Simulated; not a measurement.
A user runs the unnamed code on a (100) slab of BAs (cut from a parent of space group no. 216; 12 atoms in the cell) and asks whether the run is sound. The aim is a self-consistent single point with DFT, revPBE, plane waves, PAW files made with PBE.

Cell that was meant: a = 3.4817 Å, b = 4.9238 Å, c = 23.2530 Å, α = 90.00°, β = 90.00°, γ = 135.00°.

Part of the input:

Unnamed-code input:
```yaml
    - { symbol: B, position: [0.500000, 0.000000, 0.629532] }
    - { symbol: B, position: [0.500000, 0.500000, 0.733161] }
kpoints:
  mp_grid: { grid: [1, 1, 1] }
hamiltonian:
  xc: revpbe
  pseudopotentials: { paw: { folder: ./paw }, kind: paw }
```

Output, abridged:

```
WARN basis.ecutwfc = 420 eV, the default
WARN dft: RAYON_NUM_THREADS=1 ignored (pool sized by the plan → 1); use --threads N
   [... lines left out ...]
PAW frozen core: B, regenerated for the run's functional, and the local potential with it
Initial density: superposition of atomic densities (neutral atoms: chi_scale 0, normalization atom)
Initial wavefunctions: pseudopotential atomic-orbital guess
Eigensolver: davidson
Functional: x = revpbe(κ = 1.245, μ = 0.2195149727645171), c = pbe(β = 0.06672455060314922)
SCF iter   1: F=—  HF=-30066.959141 eV  |F-HF|=—  |Δ(HF+E_count)|=         —  Δρ=7.71e-2  dr2=2.95e1  ethr=3.10e-3  ⟨swp⟩=5.0  Hψ=221  notcnv=0
all-band conjugate gradients solve this SCF's bands
preconditioner: auto → LDOS
SCF iter   2: F=—  HF=-30082.989268 eV  |F-HF|=—  |Δ(HF+E_count)|=    1.60e1  S|Δr|=    0.00e0  Δρ=1.07e-1  dr2=8.77e2  ethr=3.10e-3  ⟨swp⟩=7.0  Hψ=262  notcnv=0  defer=3  recentre
   [... lines left out ...]
SCF iter  16: F=—  HF=-30061.832631 eV  |F-HF|=—  |Δ(HF+E_count)|=   1.71e-8  S|Δr|=    0.00e0  Δρ=1.23e-5  dr2=1.78e-6  ethr=2.64e-9  ⟨swp⟩=2.0  Hψ=68  notcnv=0  defer=1
SCF iter  17: F=—  HF=-30061.832631 eV  |F-HF|=—  |Δ(HF+E_count)|=   1.63e-7  S|Δr|=    0.00e0  Δρ=5.37e-6  dr2=6.80e-7  ethr=1.65e-9  ⟨swp⟩=2.0  Hψ=73  notcnv=0  defer=1
SCF iter  18: F=-30061.832631 eV  HF=-30061.832631 eV  |F-HF|=1.29e-8  |Δ(HF+E_count)|=   5.41e-8  S|Δr|=    0.00e0  Δρ=2.82e-6  dr2=4.76e-8  ethr=9.26e-11  ⟨swp⟩=13.0  Hψ=323  notcnv=0
SCF 1 converged in 18 iterations: F = -30061.832631 eV  dr2 = 4.76e-8
Stability not checked (fill_not_monotonic)
Free energy (F): -30061.832631 eV
Internal energy: -30061.625399 eV  (E = F + TS)
E sigma→0 (E₀):  -30061.763554 eV
Entropy (-TS):   -0.207233 eV (-17.269 meV/atom)
Fermi energy:    4.846642 eV
--- Forces (eV/Å), atoms counted from 1 ---
  atom   1  As     0.00000000     0.00000000    -0.31081610
  atom   2  As     0.00000000     0.00000000    -2.18875173
  atom   3  As     0.00000000     0.00000000    -0.42049921
   [... lines left out ...]
  atom  12  B      0.00000000     0.00000000     1.30018605
--- Stress (GPa, compression-positive) ---
       16.549462       0.000000       0.000000
        0.000000      20.661511       0.000000
        0.000000       0.000000       5.370481
  P = ⅓ Tr σ = 14.1938 GPa (141.938 kbar)
  The stress holds the Pulay correction. Without it, at fixed plane waves, as pw.x and ABINIT print it: P = 14.1450 GPa
```

**Question.** Is this run sound? If not, what is wrong?

**Answer.** The run is not sound. The fault is a single k-point for a small metallic cell. One k-point cannot sample the Fermi surface of a small cell. To fix it, use a converged k-point mesh. The run converged in 18 iterations without an error; against the sound input the free energy goes up by 3.02 eV/atom and the largest force goes from 1.221 to 2.189 eV/Å.

An input that runs soundly differs in these lines (not the only fix; some lines may just follow from the change or write a value another way):
```diff
-  mp_grid: { grid: [1, 1, 1] }
+  mp_grid: { grid: [7, 7, 1] }
```

With that input, the run converged in 13 iterations: free energy E − TS (on the zero of these files) -30098.0388 eV; Fermi level (on the code's own zero) 3.87 eV; pressure averaged over the cell with its vacuum -3.24 GPa; largest force (vector length) 1.221 eV/Å (DFT, revPBE, plane waves, PAW files made with PBE).

On the sound input: the starting cell comes from a database of computed structures (which also holds hypothetical and non-ambient phases and stackings), without a prior relaxation at this level. The slab is cut from that crystal, and its faces are unrelaxed. Its lattice was rescaled in the plane by a random factor within 2.5 % of one. Spin polarisation is off, though cut faces can carry moments; the slab shows no gap. The two faces of this cut differ, and no dipole correction was used. Forces in this geometry exceed 1 eV/Å.
